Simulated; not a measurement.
A run: ZnSe with a change (electrons 2.0×10^21 cm⁻³); plane-wave PAW DFT at the r2SCAN level (500 eV), without spin-orbit coupling.

Input:

Input:
```yaml
crystal:
  lattice:
    - [0, 2.8327284511, 2.8327284511]
    - [2.8327284511, 0, 2.8327284511]
    - [2.8327284511, 2.8327284511, 0]
  atoms:
    - { symbol: Se, position: [0.75, 0.75, 0.75] }
    - { symbol: Zn, position: [0, 0, 0] }
basis: { ecutwfc: 500, ecutrho_ratio: 4, xc_grid: 4, fft_grid_basis: typed }
kpoints: { mp_grid: { grid: [23, 23, 23] } }
hamiltonian:
  xc: r2scan
  dispersion: none
  pseudopotentials: { kind: paw }
total_charge: -0.090923
scf: { occupations: { method: fermi_dirac, width: 0.0259 }, convergence: { dr2_threshold: 0.0000000002 } }
relax: { f_tol: 0.005, max_steps: 30 }
output: { forces: true, stress: true }
checkpoint: { write: state.ck, write_every: 1000 }
```

Output (explanatory and most iteration lines left out):

```
Relaxation: its limit of steps is 30 (relax.max_steps)
Pseudopotential: Se, paw, valence charge 16
Pseudopotential: Zn, paw, valence charge 12
Crystal: 2 atoms, lattice volume = 45.462 Å³
Basis set: ecut = 500 eV, 1139 PW (Γ), exchange–correlation on 120×120×120 points (64 copies of the dense FFT grid, shifted against one another)
Bands: 19, of which v1, the nominal top of the filled ones, is band 14 counted from 1 (13 counted from 0)
Symmetry: 24 space group operations
Space group: F-43m (ITA 216), of the structure as read, at distance tolerance 3.6e-5 Å
k-points: 364 of 12167 (time reversal used)
Functional: x = r2scan, c = r2scan; τ floored in thin density (d = 2e-4 eV/Å³)
SCF iter   1: F=—  HF=-8804.633897 eV  |F-HF|=—  |Δ(HF+E_count)|=         —  Δρ=7.14e-3  dr2=1.98e-2  dr2_τ=5.11e-3  ethr=1.77e-3  ⟨swp⟩=5.9  Hψ=36877  notcnv=0
SCF iter   2: F=—  HF=-8804.639732 eV  |F-HF|=—  |Δ(HF+E_count)|=   5.83e-3  Δρ=4.87e-3  dr2=9.72e-3  dr2_τ=2.20e-5  ethr=7.04e-5  ⟨swp⟩=2.0  Hψ=14344  notcnv=0  defer=219
SCF 1 converged in 12 iterations: F = -8804.637678 eV  dr2 = 4.10e-11
relax step   1: F+E_penalty+E_count = -8804.63767755 eV  Δ(F+E_penalty+E_count) = +0.000e0 eV  max|allowed force component| = 1.064e-16 eV/Å  Δτ_max = 0.0000 Å  (12 SCF iters, accepted)
Crystal: 2 atoms, lattice volume = 45.462 Å³
SCF iter   1: F=—  HF=-8804.637678 eV  |F-HF|=—  |Δ(HF+E_count)|=         —  Δρ=2.79e-7  dr2=4.10e-11  dr2_τ=4.36e-13  ethr=1.00e-12  ⟨swp⟩=2.1  Hψ=35342  notcnv=0  defer=204
SCF iter   2: F=-8804.637678 eV  HF=-8804.637678 eV  |F-HF|=0.00e0  |Δ(HF+E_count)|=  1.27e-11  Δρ=2.25e-7  dr2=2.19e-11  dr2_τ=2.79e-13  ethr=1.00e-12  ⟨swp⟩=4.0  Hψ=21166  notcnv=0
SCF 2 converged in 2 iterations: F = -8804.637678 eV  dr2 = 2.19e-11
SCF converged after 2 iterations
Free energy (F): -8804.637678 eV
Internal energy: -8804.636895 eV  (E = F + TS)
E sigma→0 (E₀):  -8804.637286 eV
Entropy (-TS):   -0.000783 eV (-0.391 meV/atom)
Fermi energy:    9.740863 eV
--- Forces (eV/Å), atoms counted from 1 ---
  atom   1  Se     0.00000000    -0.00000000     0.00000000
  atom   2  Zn    -0.00000000    -0.00000000     0.00000000
--- Stress (GPa, compression-positive) ---
        1.472425      -0.000000      -0.000000
        0.000000       1.472425       0.000000
       -0.000000       0.000000       1.472425
  P = ⅓ Tr σ = 1.4724 GPa (14.724 kbar)
--- Relaxed structure (1 steps of the walk, 1 accepted, 0 SCFs on fresh bases) ---
  atoms:
    - { symbol: Se, position: [0.75, 0.75, 0.75] }
    - { symbol: Zn, position: [0.0, 0.0, 0.0] }
```

Carriers are added with a uniform compensating background; total energy and stress of such cells depend on the potential's zero and are not compared. Relaxations can't break the symmetry they start with, and stability was not tested.
